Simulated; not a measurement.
## Stackings of MoSe2 on BP-ML

Shifts are of the upper layer in fractions of its own cell; each row is held in its registry by symmetry or ends near it. The vacuum step is the top level less the bottom one. Sheets (MoSe2 trigonal-prismatic (1H); BP-ML is planar boron phosphide; the planes next to the gap being B/P below and Se above; BP-ML a predicted or substrate-bound sheet, here free; layers strained to one cell).

Methods: PBE+D3(BJ) (plane waves to 420 eV, PAW); PBE (plane waves to 420 eV, PAW); r2SCAN (plane waves to 500 eV, PAW). Geometries and values that name no level are of the first. Scalar-relativistic, without spin–orbit coupling; the runs are not spin-polarised; PBE gaps are too small against experiment. A dipole correction is on.

```tsv
registry and contact	space group	spacing (Å)	energy over the lowest (meV/Å²)	vacuum step (eV)	PBE gap (eV)
antiparallel, no shift; facing Se atop B	P3m1	3.41	3.9	+0.06	0.86
parallel, no shift; facing Se atop P	P3m1	3.56	6.2	+0.07	0.81
parallel, shifted by (1/3,2/3); facing atoms over hollows or bridges	P3m1	3.23	0.0	+0.09	0.78
parallel, shifted by (2/3,1/3); facing Se atop B	P3m1	3.54	6.2	+0.15	0.69
```
